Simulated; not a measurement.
Abridged output:

```
Pseudopotential: S, paw, valence charge 6
Pseudopotential: Mo, paw, valence charge 14
Crystal: 6 atoms, lattice volume = 104.517 Å³
Basis set: ecut = 420 eV, 2033 PW (Γ), exchange–correlation on 48×48×162 points (8 copies of the dense FFT grid, shifted against one another)
Bands: 32, of which v1, the nominal top of the filled ones, is band 26 counted from 1 (25 counted from 0)
Symmetry: 24 space group operations
k-points: 38 of 432
Functional: x = pbe(κ = 0.804, μ = 0.2195149727645171), c = pbe(β = 0.06672455060314922)
SCF iter   1: F=—  HF=-13528.049194 eV  |F-HF|=—  |Δ(HF+E_count)|=         —  Δρ=5.53e-3  dr2=8.46e-3  ethr=1.77e-3  ⟨swp⟩=6.7  Hψ=5319  notcnv=0
SCF iter   2: F=—  HF=-13528.056864 eV  |F-HF|=—  |Δ(HF+E_count)|=   7.67e-3  Δρ=3.16e-3  dr2=2.64e-3  ethr=1.63e-5  ⟨swp⟩=2.1  Hψ=2224  notcnv=0
SCF 1 converged in 8 iterations: F = -13528.061311 eV  dr2 = 3.68e-11
SCF converged after 8 iterations
Free energy (F): -13528.061311 eV
Internal energy: -13528.061307 eV  (E = F + TS)
E sigma→0 (E₀):  -13528.061309 eV
Entropy (-TS):   -0.000004 eV (-0.001 meV/atom)
Fermi energy:    11.782283 eV
  E_disp       = -2.609149  (pairwise vdW)
--- Forces (eV/Å), atoms counted from 1 ---
  atom   1  S      0.00000000    -0.00000000     0.00046684
  atom   2  Mo     0.00000000     0.00000000     0.00000000
  atom   3  S     -0.00000000    -0.00000000    -0.00046684
  atom   4  S     -0.00000000     0.00000000     0.00046684
  atom   5  Mo    -0.00000000     0.00000000     0.00000000
  atom   6  S     -0.00000000     0.00000000    -0.00046684
--- Stress (GPa, compression-positive) ---
       -0.000714       0.000000       0.000000
        0.000000      -0.000714       0.000000
        0.000000       0.000000      -0.001805
  P = ⅓ Tr σ = -0.0011 GPa (-0.011 kbar)
```

### Question
What was computed, and what are the main results?

### Answer
MoS2 in a hypothetical two-layer stacking with Mo directly above Mo (space group P6_3/mmc, No. 194, which natural 2H-MoS2 shares, but there Mo sits above S), 6 atoms in the cell, with PBE-D3(BJ), no SOC. The last SCF converged to F = -13528.061311 eV, or -2254.6769 eV per atom, at a pressure of 0.00 GPa. The total energy compares only with runs of the same code, potentials and settings.

Each relaxation kept the symmetry of its starting cell; stability was not tested.
